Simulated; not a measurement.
# Point defect S vacancy in BaZrS3 (Pnma)

Level of theory: PBE, PAW (plane waves to 420 eV). The supercell holds 80 host sites (2×1×2 repeats of a cell of 20 atoms), with a 2×2×2 shifted k-point sampling for the final energies. Site at the start: the S(1) site. Finite-size correction: monopole term and site-potential alignment. Dielectric constants: PBE linear response of the host. Host gap at this level: 1.06 eV. These values are not converged in cell size to better than tenths of an eV. PBE underestimates the host's gap, which shifts levels and can delocalise carriers. Spin–orbit coupling is left out, which matters little for band edges of S 3p and Zr 4d character. Each state is the lowest found from its start.

Charges with a result: +2, +1, 0, −1. Others weren't obtained, and one of them could lie lower, also by skipping a charge.

```tsv
charge	moment (μB)	largest move off a lattice site (Å)	image correction with alignment (eV)
+2	not spin-polarised	0.31	-0.12
+1*	fractional	0.29	–
0*	not spin-polarised	0.29	–
−1*	fractional	0.29	–
```

* At this level the carrier isn't localised at the defect: at charge +1 electrons occupy the conduction band; at charge 0 electrons occupy the conduction band; at charge −1 electrons occupy the conduction band. Such a state is shallow or no state of the defect, and this cell gives it no level.

Flagged in the runs: a host whose relaxation on this sampling wasn't shown to rest, a strain field that reaches the edge of the cell.

All states together cost around 7 core-hours (rough).
